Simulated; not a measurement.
Migration barriers of interstitials in oxides: PBE bands (plane waves to 420 eV, PAW, climbing-image NEB) beside r2SCAN single points (500 eV) at the PBE geometries. Forward barriers of single hops from the lowest site run, static nuclei, no finite-size correction. The rows are a random draw from the bands that converged and passed our checks of state and shape. Saddle orders were checked for a part of the study's bands only and are not shown. Charge states are imposed. Spin-orbit coupling is left out.

```csv
Defect,Route,"Hop (Å), direction in the unit cell","End over start, densest mesh run (eV)",Cell and PBE mesh,r2SCAN k-points,PBE (eV)
"interstitial O in rutile SnO2, charge 0",O moves farthest,"2.99 along (0.42, -0.42, 0.28)",0.00,"72 sites, one k-point at (0.250, 0.250, 0.250)",same mesh,3.43
"interstitial Li in tetragonal SrTiO3, charge +1",Li moves farthest,"2.76 along (0.26, -0.24, 0.24)",0.09,"80 sites, one k-point at (0.250, 0.250, 0.250)",same mesh,0.52
"interstitial Na in alpha cristobalite, charge +1",Na moves farthest,"3.11 along (-0.05, 0.50, 0.25)",0.00,"96 sites, Γ",same mesh,0.42
"interstitial Cu in alpha cristobalite, charge +1",Cu moves farthest,"1.70 along (0.00, 0.27, 0.14)",0.13,"96 sites, Γ",same mesh,0.20
"interstitial Li in alpha cristobalite, charge +1",Li moves farthest,"3.36 along (-0.50, -0.19, -0.28)",0.00,"96 sites, Γ",same mesh,0.21
"interstitial O in alpha quartz, charge -2",O moves farthest,"1.08 along (0.17, -0.06, 0.06)",0.00,"72 sites, Γ",same mesh,0.05
"interstitial O in polar orthorhombic HfO2, charge -2",O moves farthest,"1.53 along (0.25, -0.10, 0.12)",0.00,"96 sites, Γ",same mesh,0.50
"interstitial Li in orthorhombic SrSnO3, charge +1",Li moves farthest,"1.28 along (0.00, 0.16, 0.00)",0.00,"80 sites, one k-point at (0.250, 0.250, 0.250)",same mesh,0.13
```

What does r2SCAN give for each row, and how does it differ from PBE over these rows?

In the order of the rows: 3.77, 0.66, 0.39, 0.20, 0.21, 0.03, 0.56, 0.04 eV. Against PBE it lies higher in 3 of 8 rows and lower in 1 (differences over 0.03 eV). The mean difference is +0.05 eV (median 0.00) and the mean size 0.08 eV; the largest, +0.34 eV, is in row 1.
